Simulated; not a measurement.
CdSnN2 (model structure, started from the MgZrN2 type, I4₁/amd, No. 141, 8 atoms in the cell), treated with HSE06 (plane waves, PAW).

Run with plane-wave cutoff 460 eV, 8×8×8 k mesh, Fermi–Dirac smearing 0.05 eV, scalar-relativistic PAW data made under PBE.

Cell (relaxed with PBEsol):

```cif
data_Cd4N8Sn4
_chemical_formula_sum 'Cd4 Sn4 N8'
_space_group_name_H-M_alt 'I41/amd :1'
_space_group_IT_number 141
_space_group_name_Hall 'I 4bw 2bw -1bw'
_cell_length_a 4.60378
_cell_length_b 4.60378
_cell_length_c 9.67442
_cell_angle_alpha 90.000
_cell_angle_beta 90.000
_cell_angle_gamma 90.000
loop_
_atom_site_label
_atom_site_type_symbol
_atom_site_symmetry_multiplicity
_atom_site_Wyckoff_symbol
_atom_site_fract_x
_atom_site_fract_y
_atom_site_fract_z
_atom_site_occupancy
Cd1 Cd 4 b 0.00000 0.00000 0.50000 1
Sn1 Sn 4 a 0.00000 0.00000 0.00000 1
N1 N 8 e 0.00000 0.00000 0.22210 1
```
(The calculation used a cell of 8 atoms; values per cell refer to that cell.)

Estimate the band gap and smallest direct gap on the k points sampled that the calculation returns.


- band gap = 0.07 eV (under three smearing widths, so not firm)
- smallest direct gap on the k points sampled = 1.68 eV

Note: PBE has no gap here, and a hybrid on a coarse mesh can open a false one; the run warned that the count of filled bands differs between k points; the relaxation could raise the start's symmetry but not lower it, so the cell can be a saddle point; cell and atoms aren't relaxed at this level (largest force component 0.20 eV/Å, pressure -1.0 GPa).

Spin–orbit coupling is not included; it can close the smallest gap of 0.07 eV.

The computed numbers hold no vibrational or temperature effects.

Computing time: roughly 15 core-minutes.

A model structure was made by putting elements into a prototype or built by hand; it is no filed structure, need not be a known phase, and can be a saddle point held by its symmetry.
